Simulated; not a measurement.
Step by step: reaction energy

This concerns the reaction energy. Reaction: Ag (fcc) + HBr (gas) → AgBr (rock salt) + 1/2 H2 (gas). Negative: the products are lower in energy.

AgBr (rock salt, Fm-3m), 2 atoms in the cell. Conventional cell: a = b = c = 5.8422 Å, α = β = γ = 90.00°.

The program with PAW potentials; structures come from PBE relaxations, nuclei static, no net charge. The program runs with its PAW set soft_1. Other levels take these structures. The lattices are those relaxed with PBE, so at other levels the solids can be strained, which adds to the spread. A dispersion term (D3(BJ), or D4 for r2SCAN) was computed beside these levels and is taken off wherever the name lacks it. Space groups of crystals are read within 0.01 Å.

Total energies of the cells in eV, at zero smearing width. They compare only within one column; the weights balance every element.

| cell | atoms | weight | PBE | PBE+D3(BJ) |
|---|---|---|---|---|
| AgBr (rock salt) | 2 | +2 | -10374.44087 | -10375.13316 |
| Ag (fcc) | 1 | −2 | -7590.61499 | -7591.17690 |
| H2 (gas) | 2 | +1 | -31.74397 | -31.74649 |
| HBr (gas) | 2 | −2 | -2799.42714 | -2799.43760 |

PBE: 2 × (-10374.44087) − 2 × (-7590.61499) + (-31.74397) − 2 × (-2799.42714) = -0.541 eV; dividing by 2 gives -0.27 eV.

PBE+D3(BJ): 2 × (-10375.13316) − 2 × (-7591.17690) + (-31.74649) − 2 × (-2799.43760) = -0.784 eV; dividing by 2 gives -0.39 eV.

What follows from the PBE value: Per mole of the reaction as written, -0.271 eV × 96.485 = -26.1 kJ.
